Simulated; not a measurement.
Consider ZrS$_{2}$ in the CdI2 type structure (space group P-3m1, No. 164; a = 3.635 Å, c = 5.720 Å; layered, stacked along the Cartesian z axis). Axes: x lies along a and z along c of the hexagonal cell.

It is then changed as follows: uniaxial strain ε_xx = −0.89 %, all other strain components held at zero; the atoms relax in the strained cell.

Level of theory: PBE-D3(BJ) (PAW; 420 eV plane waves; no spin-orbit coupling).

Q: Give the band edges at the high-symmetry points of the new zone, measured from its valence-band maximum.

A: 
```
point  valence edge (eV)  conduction edge (eV)
-----  -----------------  --------------------
Γ                   0.00                  1.39
C                  -1.59                  2.15
C₂                 -1.59                  2.15
Y₂                 -1.41                  0.84
M₂                 -0.87                  0.60
D                  -2.00                  2.27
D₂                 -2.00                  2.27
A                  -0.41                  1.34
L₂                 -0.86                  0.63
V₂                 -1.47                  0.83
```

The gap is 0.60 eV, indirect, Γ → M₂.

Stability against distortions was not tested. Labels are those of the standard path for the cell's own space group.
